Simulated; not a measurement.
Take a 20-atom supercell of Ga2O3 in the corundum structure (space group R-3c, No. 167; a = 5.058 Å, c = 13.623 Å (hexagonal axes)) at its relaxed geometry as the base.

(Cell as relaxed with PBE.)

Levels (PAW): PBE (420 eV, no spin-orbit coupling); PBEsol (420 eV, scalar-relativistic without spin-orbit coupling).

Each level relaxes its own structure.

It is then changed as follows: a neutral Ga on a O site (antisite), atoms relaxed at fixed cell, starting from a slightly rattled geometry.

```tsv
quantity	PBE	PBEsol
shift of the substituted atom off its lattice site	0.79 Å	(withheld)
pressure	23.4 GPa	(withheld)
total moment of the cell	0.0 μB	(withheld)
gap of the supercell	zero	(withheld)
```

Problem. Predict the PBEsol column.

Solution. 
- shift of the substituted atom off its lattice site, PBEsol: 0.77 Å
- pressure, PBEsol: 24.2 GPa
- total moment of the cell, PBEsol: 0.0 μB
- gap of the supercell, PBEsol: zero

PBE's pressure lies 0.8 GPa below PBEsol's; the two agree on the total moment of the cell and gap of the supercell. Neither level is exact; PBEsol is the comparison here, not a measurement.

Other magnetic orders, which the real material may have, were not ruled out. The cell is small, so the values are those of an ordered compound at a high defect concentration; dilute-limit values will differ. The mesh was chosen for an insulator and is coarse for the gapless case. Starting moments died away, wholly or in part, for Ga on a O site (antisite); another magnetic solution may exist.
